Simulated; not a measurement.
## Hypothetical I4_132 Sb: response to strain

Base system: Sb (space group I4_132, No. 214; a = 8.093 Å; a hypothetical phase, not in the database extracts checked; relaxed with 0.1 eV smearing). Axes: x, y, z lie along the cube axes.

Strains are applied to the cell and any free atomic positions relax; under biaxial strain the out-of-plane vector relaxes too.

The values are results of an electronic-structure code, PBE, PAW, cutoff 420 eV, no spin-orbit coupling, not measurements.

Notes on the quantities. energy relative to the base: free energy F.

| case | volume per atom | space group | energy relative to the base |
|---|---|---|---|
| base | 66.27 Å³ | I4_132 (No. 214) | 0 meV/atom |
| biaxial strain −0.61 %, plane normal [001], relaxed out of plane | [?] | I4_122 (No. 98) | -0.1 meV/atom |
| biaxial strain −2.51 %, plane normal [110], relaxed out of plane | [?] | F222 (No. 22) | -0.1 meV/atom |
| isotropic strain +2.07 % | 70.47 Å³ | I4_132 (No. 214) | [?] |

Question: What belongs in the blanks?

Answer: 
- biaxial strain −0.61 %, plane normal [001], relaxed out of plane, volume per atom: 66.33 Å³
- biaxial strain −2.51 %, plane normal [110], relaxed out of plane, volume per atom: 66.00 Å³
- isotropic strain +2.07 %, energy relative to the base: +14 meV/atom

The base is held cubic by its symmetry. Both biaxially strained cells come out no higher in energy than it, so it is very soft against such distortions and may not be a minimum; differences of 0.1 meV/atom are too small to settle this. Phonons were not tested.
